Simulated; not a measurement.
The reference is CaF2 in the fluorite structure (space group Fm-3m, No. 225; a = 5.511 Å). Axes: x, y, z lie along the cube axes.

(Cell as relaxed with PBE.)

Levels (PAW): PBE (420 eV, without spin-orbit coupling); PBEsol (420 eV, scalar-relativistic without spin-orbit coupling).

Each level relaxes its own structure.

```json
[
 {"base": "volume per atom", "PBE": "13.95 Å³", "PBEsol": "13.27 Å³"},
 {"base": "lattice parameter a", "PBE": "5.511 Å", "PBEsol": "5.420 Å"}
]
```

One thing is altered: tensile biaxial strain of 2.43 % in the plane normal to [001], as in epitaxy on a mismatched substrate; the out-of-plane cell vector and the atoms relax.

```tsv
quantity	PBE	PBEsol
energy relative to the base (free energy F)	+8.5 meV/atom	+8.8 meV/atom
pressure (mean of the normal stresses, compression positive)	-2.60 GPa	-2.81 GPa
ratio −ε⊥/ε∥	0.47	0.52
```

PBE's pressure lies 0.21 GPa above PBEsol's; PBE's ratio −ε⊥/ε∥ lies 0.045 below PBEsol's. Neither level is exact; PBEsol is the comparison here, not a measurement.

No phonon test of stability was made. The base started in Pca2_1 and relaxed to Fm-3m at this level.
